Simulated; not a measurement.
## What biaxial strain +4.24 %, plane normal [001], relaxed out of plane does to MoS2

Start from MoS₂ in the 3R-MoS2 type structure (space group R3m, No. 160; layered, stacked along the Cartesian z axis).

```
CELL_PARAMETERS angstrom
      1.58770     0.91666     6.19535
     -1.58770     0.91666     6.19535
      0.00000    -1.83332     6.19535
ATOMIC_POSITIONS crystal
  Mo 0.00000 0.00000 0.00000
  S  0.75029 0.75029 0.75029
  S  0.58300 0.58300 0.58300
```

Cartesian axes are those of the cell as printed.

Now apply this change: tensile biaxial strain of 4.24 % in the plane normal to [001], as in epitaxy on a mismatched substrate; the out-of-plane cell vector and the atoms relax.

All numbers come from DFT with r2SCAN+rVV10, PAW potentials and a 500 eV plane-wave cutoff, no SOC, earlier PAW set. Settings: 12×12×12 k-points, 0.05 eV Fermi–Dirac smearing.

Volume per atom: 19.12 Å³ (base 18.03 Å³)
Space group: R3m (No. 160) (base R3m (No. 160))
Shortest interatomic distance: 2.438 Å (base 2.403 Å)
Energy relative to the base (free energy F): +54 meV/atom
Pressure (mean of the normal stresses, compression positive): -7.06 GPa (base 0.00 GPa)
Band gap: 0.21 eV (base 1.02 eV)
Gap character: indirect, T → k = (1/3, -1/3, 0) in the run's primitive reciprocal basis (base indirect, T → k = (0.167, -1/2, -0.167) in the run's primitive reciprocal basis)
Smallest direct gap: 1.36 eV (base 1.79 eV)
Width of the top valence band: 1.90 eV (base 1.81 eV)
Hole mass: 1.3 mₑ along k, 0.45 mₑ across (at T) (base 0.85 mₑ along k, 0.69 mₑ across (at T))
Out-of-plane strain: -2.44 %
Ratio −ε⊥/ε∥: 0.58
Mean in-plane stress (compression positive): -10.6 GPa

Final structure (turned so that z lies along the plane normal):

```yaml
crystal:
  lattice:
    - [3.31003, 0.00000, 0.00000]
    - [1.65502, 2.86657, 0.00000]
    - [1.65502, -0.95552, 6.04402]
  atoms:
    - { symbol: Mo, position: [0.99999, 0.00001, 0.00002] }
    - { symbol: S, position: [0.49971, 0.75014, 0.25043] }
    - { symbol: S, position: [0.83370, 0.58315, 0.74945] }
```

Cost of the whole job for the changed cell (relaxation, final SCF and bands): about 7 core-minutes (a rough figure).

Masses are band curvatures over ±0.01 Å⁻¹ around the edge. Along k means along the line from Γ to the band edge. No phonon test of stability was made. The zero or small gap of MoS2 under biaxial strain +4.24 %, plane normal [001], relaxed out of plane can change with the level of theory.
